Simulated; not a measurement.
**A computed series for hypothetical P6_3/mmc SiS2: stacking variants**

Take SiS2 in the 2H-MoS2 type structure (space group P6_3/mmc, No. 194; a = 3.2241 Å, c = 12.1532 Å; a hypothetical phase, not in the database extracts checked; layered, stacked along the Cartesian z axis) as the base.

Each stacking is fully relaxed; a/√3 is a third of the long diagonal of a hexagonal layer's cell, and shifts in brackets are in units of the in-plane vectors.

Levels (PAW): r2SCAN+rVV10 (500 eV, spin-orbit coupling left out); HSE06 (420 eV, spin-orbit coupling left out).

Band gaps by level, all at the geometries relaxed with r2SCAN+rVV10:

```json
[
 {"case": "base", "r2SCAN+rVV10": "zero", "HSE06": "0.47 eV"},
 {"case": "one layer a cell, next layer shifted by a/√3 one way, start R3m", "r2SCAN+rVV10": "0.33 eV", "HSE06": "0.77 eV"},
 {"case": "two layers a cell, second turned by 180° and shifted by a/√3 one way (S of one layer straight above S of the next), start P6_3/mmc", "r2SCAN+rVV10": "0.24 eV", "HSE06": "0.72 eV"},
 {"case": "two layers a cell, second shifted by a/√3 one way, start P-6m2", "r2SCAN+rVV10": "0.16 eV", "HSE06": "0.62 eV"},
 {"case": "one layer a cell, next layer not shifted, start P-6m2", "r2SCAN+rVV10": "0.22 eV", "HSE06": "0.70 eV"},
 {"case": "two layers a cell, second turned by 180° and shifted by a/√3 the other way (Si straight above Si), start P6_3/mmc", "r2SCAN+rVV10": "0.37 eV", "HSE06": "0.81 eV"}
]
```

Single points use the geometry relaxed with r2SCAN+rVV10. The hybrid gap comes from the SCF mesh plus the semilocal run's edge points and a few special points and is an upper bound. Whether these cells are dynamically stable was not tested. The final runs are not spin-polarised. Gaps under 0.05 eV, about the width of the smearing, are given as zero. A zero or small gap of SiS2 can be the functional's error rather than a property of the material.
